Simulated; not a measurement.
## A computed series for HfC: response to strain

Base system: HfC in the rock salt structure (space group Fm-3m, No. 225; a = 4.651 Å; relaxed with 0.1 eV smearing). Axes: x, y, z lie along the cube axes.

Strains are applied to the cell and any free atomic positions relax; under biaxial strain the out-of-plane vector relaxes too.

All numbers come from PBE (PAW; 420 eV plane waves; spin-orbit coupling left out).

Candidates:
(a) biaxial strain +2.50 %, plane normal [001], relaxed out of plane
(b) biaxial strain −3.00 %, plane normal [001], relaxed out of plane
(c) biaxial strain +2.00 %, plane normal [001], relaxed out of plane

Problem. Order them by out-of-plane strain, highest first.

Solution. (b) biaxial strain −3.00 %, plane normal [001], relaxed out of plane (+1.28 %), (c) biaxial strain +2.00 %, plane normal [001], relaxed out of plane (-0.78 %), (a) biaxial strain +2.50 %, plane normal [001], relaxed out of plane (-0.97 %)

Whether these cells are dynamically stable was not tested. The final runs are not spin-polarised.
